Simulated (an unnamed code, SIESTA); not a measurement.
# Code comparison for TiTe2 (P1, 3 atoms in the cell)

Relaxation of cell and atoms.

```
CELL_PARAMETERS angstrom
      3.82421     0.00000     0.00000
     -1.91210     3.31186     0.00000
      0.00000     0.00000     6.71825
ATOMIC_POSITIONS crystal
  Ti 0.99591 0.00086 0.99983
  Te 0.66878 0.33080 0.74998
  Te 0.33531 0.66834 0.25019
```

Shared settings, as the unnamed code writes them: kpoints.mp_grid.grid = 6 6 3; scf.occupations.method = gaussian; scf.occupations.width = 0.136 eV. Potentials and cutoffs stand in the table.

| code | model | final volume (Å³/atom) | cutoff |
|---|---|---|---|
| unnamed code | PBE, default PAW files | 27.84 | 420 eV |
| SIESTA | GGA PBE, numerical atomic orbitals TZP, PseudoDojo PBE standard norm-conserving potentials (rewritten from UPF to PSML) | 27.90 | grid 350 Ry |

On the unnamed code's run: spin-orbit coupling is off. Spin polarisation is off, so a magnetic state, if there is one, cannot be reached.

The spread over the programs that give each value: final volume within 0.06 Å³/atom.

SIESTA uses small atom-centred bases, whose incompleteness enters pressures, forces and empty levels differently from a plane-wave cutoff. The programs treat the finite-basis stress differently while the cell relaxes: the unnamed code adds an estimate of it.

The starting cell comes from a database of computed structures (which also holds hypothetical and non-ambient phases and stackings), without a prior relaxation at this level. Its atoms were displaced at random from the sites of space group no. 164.

Keys are those of the unnamed code.
